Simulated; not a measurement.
A structure of SnS2 on MoTe2 (MoTe2 trigonal-prismatic (1H); SnS2 octahedral (1T); layers strained to one cell) off equilibrium:

```
CELL_PARAMETERS angstrom
     12.63245     0.00000     0.00000
     -6.31622    10.94002     0.00000
      0.00000     0.00000    27.78000
ATOMIC_POSITIONS crystal
  Te 0.17949 0.05128 0.32397
  Te 0.25641 0.35897 0.32397
  Te 0.33333 0.66667 0.32397
  Te 0.41026 0.97436 0.32397
  Te 0.48718 0.28205 0.32397
  Te 0.56410 0.58974 0.32397
  Te 0.64103 0.89744 0.32397
  Te 0.71795 0.20513 0.32397
  Te 0.79487 0.51282 0.32397
  Te 0.87180 0.82051 0.32397
  Te 0.94872 0.12821 0.32397
  Te 0.02564 0.43590 0.32397
  Te 0.10256 0.74359 0.32397
  Mo 0.12820 0.17949 0.38913
  Mo 0.20513 0.48718 0.38913
  Mo 0.28205 0.79487 0.38913
  Mo 0.35897 0.10256 0.38913
  Mo 0.43590 0.41026 0.38913
  Mo 0.51282 0.71795 0.38913
  Mo 0.58974 0.02564 0.38913
  Mo 0.66667 0.33333 0.38913
  Mo 0.74359 0.64103 0.38913
  Mo 0.82051 0.94872 0.38913
  Mo 0.89744 0.25641 0.38913
  Mo 0.97436 0.56410 0.38913
  Mo 0.05128 0.87179 0.38913
  Te 0.17949 0.05128 0.45428
  Te 0.25641 0.35897 0.45428
  Te 0.33333 0.66667 0.45428
  Te 0.41026 0.97436 0.45428
  Te 0.48718 0.28205 0.45428
  Te 0.56410 0.58974 0.45428
  Te 0.64103 0.89744 0.45428
  Te 0.71795 0.20513 0.45428
  Te 0.79487 0.51282 0.45428
  Te 0.87180 0.82051 0.45428
  Te 0.94872 0.12821 0.45428
  Te 0.02564 0.43590 0.45428
  Te 0.10256 0.74359 0.45428
  S  0.16667 0.50000 0.56947
  S  0.33333 0.83333 0.56947
  S  0.16667 0.00000 0.56947
  S  0.33333 0.33333 0.56947
  S  0.50000 0.66667 0.56947
  S  0.50000 0.16667 0.56947
  S  0.66667 0.50000 0.56947
  S  0.83333 0.83333 0.56947
  S  0.66667 0.00000 0.56947
  S  0.83333 0.33333 0.56947
  S  0.00000 0.66667 0.56947
  S  0.00000 0.16667 0.56947
  Sn 0.00000 0.50000 0.62275
  Sn 0.16667 0.83333 0.62275
  Sn 0.00000 0.00000 0.62275
  Sn 0.16667 0.33333 0.62275
  Sn 0.33333 0.66667 0.62275
  Sn 0.33333 0.16667 0.62275
  Sn 0.50000 0.50000 0.62275
  Sn 0.66667 0.83333 0.62275
  Sn 0.50000 0.00000 0.62275
  Sn 0.66667 0.33333 0.62275
  Sn 0.83333 0.66667 0.62275
  Sn 0.83333 0.16667 0.62275
  S  0.16667 0.66667 0.67603
  S  0.33333 0.00000 0.67603
  S  0.16667 0.16667 0.67603
  S  0.33333 0.50000 0.67603
  S  0.50000 0.83333 0.67603
  S  0.50000 0.33333 0.67603
  S  0.66667 0.66667 0.67603
  S  0.83333 0.00000 0.67603
  S  0.66667 0.16667 0.67603
  S  0.83333 0.50000 0.67603
  S  0.00000 0.83333 0.67603
  S  0.00000 0.33333 0.67603
```

Computed with PBE+D3(BJ) (plane waves to 420 eV, PAW). Scalar-relativistic, without spin–orbit coupling; the runs are not spin-polarised. Its k-point mesh 3×3×1, Fermi–Dirac width 0.01 eV. A dipole correction is on.

Task: What forces act on the atoms (eV/Å, in the order given)?

Result: 
| atom | Fx | Fy | Fz |
|---|---|---|---|
| Te1 | -0.003 | -0.002 | -0.097 |
| Te2 | -0.004 | -0.005 | -0.096 |
| Te3 | 0.000 | 0.000 | -0.093 |
| Te4 | 0.001 | -0.001 | -0.096 |
| Te5 | -0.003 | -0.004 | -0.099 |
| Te6 | -0.002 | -0.001 | -0.096 |
| Te7 | 0.007 | -0.001 | -0.096 |
| Te8 | 0.005 | -0.001 | -0.099 |
| Te9 | -0.002 | 0.005 | -0.099 |
| Te10 | 0.000 | 0.004 | -0.097 |
| Te11 | 0.003 | -0.002 | -0.097 |
| Te12 | 0.000 | 0.002 | -0.096 |
| Te13 | -0.003 | 0.006 | -0.096 |
| Mo14 | -0.031 | 0.003 | -0.063 |
| Mo15 | -0.019 | -0.004 | -0.014 |
| Mo16 | 0.006 | 0.018 | -0.014 |
| Mo17 | -0.019 | 0.028 | -0.006 |
| Mo18 | -0.015 | 0.001 | 0.011 |
| Mo19 | 0.013 | -0.014 | -0.014 |
| Mo20 | 0.006 | -0.014 | 0.011 |
| Mo21 | 0.000 | 0.000 | 0.055 |
| Mo22 | 0.034 | 0.002 | -0.006 |
| Mo23 | 0.013 | -0.028 | -0.063 |
| Mo24 | -0.015 | -0.030 | -0.006 |
| Mo25 | 0.009 | 0.012 | 0.011 |
| Mo26 | 0.018 | 0.026 | -0.063 |
| Te27 | -0.027 | 0.132 | -0.251 |
| Te28 | -0.146 | 0.053 | -0.011 |
| Te29 | 0.000 | 0.000 | 0.159 |
| Te30 | 0.025 | 0.041 | 0.084 |
| Te31 | -0.048 | 0.067 | 0.084 |
| Te32 | 0.023 | -0.042 | 0.084 |
| Te33 | 0.027 | -0.152 | -0.011 |
| Te34 | -0.034 | -0.075 | 0.084 |
| Te35 | 0.082 | 0.008 | 0.084 |
| Te36 | 0.128 | -0.043 | -0.251 |
| Te37 | -0.101 | -0.089 | -0.251 |
| Te38 | -0.048 | 0.001 | 0.084 |
| Te39 | 0.118 | 0.100 | -0.011 |
| S40 | 0.076 | 0.025 | -0.176 |
| S41 | -0.017 | -0.078 | -0.176 |
| S42 | 0.042 | -0.173 | 0.109 |
| S43 | 0.142 | -0.057 | -0.091 |
| S44 | -0.059 | 0.054 | -0.176 |
| S45 | 0.059 | -0.074 | -0.182 |
| S46 | -0.093 | -0.014 | -0.182 |
| S47 | -0.171 | 0.051 | 0.109 |
| S48 | -0.021 | 0.151 | -0.091 |
| S49 | 0.035 | 0.088 | -0.182 |
| S50 | -0.120 | -0.094 | -0.091 |
| S51 | 0.129 | 0.123 | 0.109 |
| Sn52 | -0.013 | -0.018 | 0.095 |
| Sn53 | 0.006 | 0.024 | 0.102 |
| Sn54 | 0.000 | 0.000 | 0.155 |
| Sn55 | -0.024 | -0.007 | 0.102 |
| Sn56 | 0.000 | 0.000 | 0.047 |
| Sn57 | 0.003 | 0.039 | 0.131 |
| Sn58 | 0.023 | -0.003 | 0.095 |
| Sn59 | 0.018 | -0.018 | 0.102 |
| Sn60 | -0.009 | 0.021 | 0.095 |
| Sn61 | 0.000 | 0.000 | 0.131 |
| Sn62 | 0.032 | -0.022 | 0.131 |
| Sn63 | -0.035 | -0.017 | 0.131 |
| S64 | -0.029 | -0.014 | 0.088 |
| S65 | 0.013 | 0.030 | 0.103 |
| S66 | 0.031 | 0.003 | 0.107 |
| S67 | 0.027 | -0.018 | 0.088 |
| S68 | 0.002 | 0.032 | 0.088 |
| S69 | 0.038 | -0.002 | 0.117 |
| S70 | 0.020 | -0.026 | 0.103 |
| S71 | -0.019 | 0.025 | 0.107 |
| S72 | -0.017 | 0.034 | 0.117 |
| S73 | -0.021 | -0.032 | 0.117 |
| S74 | -0.013 | -0.029 | 0.107 |
| S75 | -0.033 | -0.004 | 0.103 |
